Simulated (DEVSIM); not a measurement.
## abrupt InP p-n junction

Device: abrupt InP p-n junction, at 250 K.

```
layer (left to right)  material  thickness (μm)  Nd (cm⁻³)  Na (cm⁻³)   τn (s)   τp (s)
---------------------  --------  --------------  ---------  ---------  -------  -------
1                           InP           0.250          -     1.1e15  3.8e-10  3.8e-10
2                           InP            3.60     3.5e15          -  3.8e-10  3.8e-10
```

Left contact: ohmic. Right contact: ohmic. Voltage is applied to the left contact. Recombination: SRH at mid-gap, radiative. Mobility is constant in doping.

This is a model device: material constants are rounded textbook-type values typed into the input, and sizes, dopings and lifetimes were drawn at random. Values at 300 K; Nc and Nv go as T^1.5, mobilities as T to minus their exponent, the gap by Varshni's rule with the affinity fixed.

```tsv
parameter	InP
gap (eV)	1.344
affinity (eV)	4.38
permittivity	12.5
Nc (cm⁻³)	5.7e17
Nv (cm⁻³)	1.1e19
μn (cm²/Vs)	5200
μp (cm²/Vs)	170
T exponent of μn	2
T exponent of μp	2
B (cm³/s)	1.2e-10
Varshni α (eV/K)	0.000363
Varshni β (K)	162
```

Model (solved in DEVSIM): 1D drift-diffusion, Boltzmann statistics, complete ionisation; no tunnelling, impact ionisation, image-force lowering or self-heating.

```json
{
 "potential_step_across_the_device_at_zero_bias": "1.063 V",
 "largest_field_in_the_device_at_zero_bias": "23000 V/cm",
 "Dark forward voltage at 1 A/cm²": "0.851 V",
 "Dark forward voltage at 100 A/cm²": "0.979 V"
}
```

Dark forward current:

```csv
V (V),J (A/cm²)
0.05,5.9e-11
0.10,2.4e-10
0.15,8.4e-10
0.20,2.8e-9
0.25,9.4e-9
0.30,3.2e-8
0.35,1.1e-7
0.40,3.6e-7
0.45,1.2e-6
0.50,4.3e-6
0.55,1.6e-5
0.60,6.7e-5
0.65,0.00034
0.70,0.0021
0.75,0.016
0.80,0.12
0.85,0.97
0.90,7.2
0.95,45
1.00,180
1.05,450
1.10,820
1.15,1300
1.20,1700
1.25,2200
```

Small-signal capacitance in reverse bias (quasi-static):

```json
[
 {"V (V)": "-0.1", "C (nF/cm²)": "15.2"},
 {"V (V)": "-0.25", "C (nF/cm²)": "14.4"},
 {"V (V)": "-0.5", "C (nF/cm²)": "13.3"},
 {"V (V)": "-0.75", "C (nF/cm²)": "12.5"},
 {"V (V)": "-1", "C (nF/cm²)": "11.7"},
 {"V (V)": "-1.5", "C (nF/cm²)": "10.6"},
 {"V (V)": "-2", "C (nF/cm²)": "9.77"},
 {"V (V)": "-2.5", "C (nF/cm²)": "9.10"},
 {"V (V)": "-3.25", "C (nF/cm²)": "8.30"},
 {"V (V)": "-4", "C (nF/cm²)": "7.69"},
 {"V (V)": "-5", "C (nF/cm²)": "7.05"}
]
```
